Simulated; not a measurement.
**Pressure series in La2O3**

Consider La2O3 (space group P-3m1, No. 164; a = 3.940 Å, c = 6.188 Å).

Cell and atoms are relaxed at each pressure.

Levels (PAW, earlier PAW set): PBE (420 eV, no SOC); PBEsol (420 eV, without spin-orbit coupling).

The base cell above is that of PBE; each level relaxes its own structures.

| case | band gap, PBE | band gap, PBEsol |
|---|---|---|
| pressure 3 GPa | 3.86 eV | 3.77 eV |
| pressure 7 GPa | 3.88 eV | 3.75 eV |
| pressure 15 GPa | 3.84 eV | 3.69 eV |
| pressure 30 GPa | 3.74 eV | 3.61 eV |
| pressure 50 GPa | 3.70 eV | 3.60 eV |

PBE lies above PBEsol in every row, by 0.09 eV to 0.15 eV. Near ties aside, they put the cases in the same order.

Load acts through the strain it causes; cell and atoms are relaxed under it. No phonon test of stability was made. Competing high-pressure phases were not computed.
